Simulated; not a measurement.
Base system: SiC in the zinc blende structure (space group F-43m, No. 216; a = 4.3798 Å). Axes: x, y, z lie along the cube axes.

Method: PBE, PAW, 420 eV (no SOC).

For the base:

```
Property               Value
-------------------  -------
Smallest direct gap  4.53 eV
```

Now apply this change: a free-standing slab of 4 layers (8 atoms, 2 a layer) is cut normal to [110], with 15 Å of vacuum and the in-plane cell held at bulk.

Problem. Predict the new excess energy per area of both faces, change of the spacing d23 from its bulk value of 1.548 Å, gap character and smallest direct gap.

Solution. The excess energy per area of both faces (slab less bulk energy over the cell's area: twice a surface energy) is 5.70 J/m²; the change of the spacing d23 from its bulk value of 1.548 Å amounts to +5.9 %; the gap character is indirect, Z–U (67 % along) → k = (0.455, 0, 0) in the run's primitive reciprocal basis; the smallest direct gap falls by 3.59 eV (4.53 eV → 0.94 eV).

The excess energy carries the mismatch between the slab's and the bulk's meshes. Stability against distortions was not tested. k-point labels follow each cell's own Brillouin zone.
